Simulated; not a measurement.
## Point defect W vacancy + Ir on the W site in bcc W

The numbers are results of PBE, PAW (plane waves to 420 eV), not measurements. Details: 54-site cell; 4×4×4 shifted k-points; start: the W site; W 2.76 Å away; no spin–orbit coupling; not converged in cell size; the relaxation kept the symmetry of the starting site; relaxed from one start, so a lower configuration may exist.

Neighbours after relaxation, in Å: of the emptied site: W 2.71, W 2.71, W 2.71, W 2.73, Ir 2.73, W 2.73, W 2.73, W 2.73 (the whole first shell); of the Ir atom: W 2.76, W 2.76, W 2.76, W 2.78, W 2.78, W 2.78, W 2.78.

Formation energies E_f are those of the neutral cell. Chemical conditions: impurity bounded by its compound with the host (Δμ(W) = 0.00 eV, Δμ(Ir) = -0.61 eV, bounded by IrW (Pmma); only phases computed here count, gases as isolated molecules at 0 K). Reference phases: Ir: fcc Ir, W: bcc W.

The name describes the start; the neighbours show where the atoms ended.

```csv
charge,moment (μB),point group,largest move off a lattice site (Å),"E_f, impurity bounded by its compound with the host (eV)"
0,not spin-polarised,C3v,0.05,3.90
```

Point groups are those of the whole cell at tolerances of 0.03 and 0.1 Å ("near" where only the looser one holds); none is given for unsettled states.

All states together cost very roughly 70 core-minutes.
